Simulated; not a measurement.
## Sc: stress against strain

Sc (hcp, P6_3/mmc, 24.721 Å³/atom at rest, c along z) under a strain ε along a direction in the basal plane (axis x), the other axes held. PBE in a plane-wave DFT program (PAW, default set), 420 eV, 20×20×11 Γ-centred mesh, Fermi-Dirac smearing 0.10 eV; ions are relaxed within the symmetry of each cell. Stress is positive for a compressed cell.

Here s stands for strain and y for stress xx.

```
strain (%)  stress xx (GPa)
----------  ---------------
-3.00                     ?
-1.50                  1.54
-1.00                  1.01
-0.50                  0.49
0.00                   0.00
0.50                  -0.47
1.00                  -0.95
1.50                  -1.40
```

Problem. Fit y against s with a straight line, and predict the withheld value at s = -3.00.

Solution. Means: s 0, y 0.031. About the means, the sum of products is -6.8500 and the sum of squares of s is 7.0000; the slope is their ratio. Least squares gives y = 0.031 - 0.9786·s. Residuals (row less fit): 0.041, 0.000, -0.030, -0.031, -0.012, -0.002, 0.037; standard error 0.032 (degrees of freedom: 5). The slope gives the elastic constant C11 = 98 ± 1.2 GPa. At the withheld row, y = 0.031 - 0.9786 × (-3.0) = 2.967 GPa. The calculation gives 3.20 GPa, 0.233 GPa above the prediction (5.1 % of the range of y in the table). The row lies outside the fitted rows, so this is an extrapolation. From the scatter of the fitted rows alone, a prediction at this place has a standard error of 0.050 GPa, so the miss is 4.7 times that.

One order more, fitted to all 13 runs of the series, follows each within 0.01, so the miss is the next term of a smooth law. In a metal these values are sensitive to mesh and smearing; energies are taken to zero smearing, stresses follow the free energy. Rows are the converged runs of the series near zero and its far end; series whose fitted rows scatter by over a few per cent of the range, as at a crossing or softening among them, aren't shown in this form. Most that stay on the fit to the last digits aren't either.
